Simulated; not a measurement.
The reference is GaAgS2 in the chalcopyrite structure (space group I-42d, No. 122; a = 5.6513 Å, c = 10.4988 Å). Axes: x, y, z lie along a, b, c of the conventional cell.

The change: compressive biaxial strain of 2.28 % in the plane normal to [001], as in epitaxy on a mismatched substrate; the out-of-plane cell vector and the atoms relax.

Calculations: plane-wave PAW DFT at the PBEsol level (unnamed code 420 eV), spin-orbit coupling left out.

Base, band edges from the VBM (valence, conduction): M -0.91, 2.96; G -0.62, 2.38; R -0.62, 2.38; X -0.50, 2.16; Γ 0.00, 0.93; S₀ -0.32, 2.77; S -0.32, 2.77; N -0.39, 2.77; P -0.63, 2.51 eV.

Question: Give the band edges at the high-symmetry points of the new zone, measured from its valence-band maximum.

Answer: 
```csv
point,valence edge (eV),conduction edge (eV)
Γ,0.00,0.94
X,-0.44,2.17
P,-0.54,2.54
N,-0.41,2.69
M,-0.82,2.88
S,-0.38,2.71
S₀,-0.38,2.71
R,-0.62,2.36
G,-0.62,2.36
```

The gap is 0.94 eV, direct at Γ.

Whether these cells are dynamically stable was not tested.
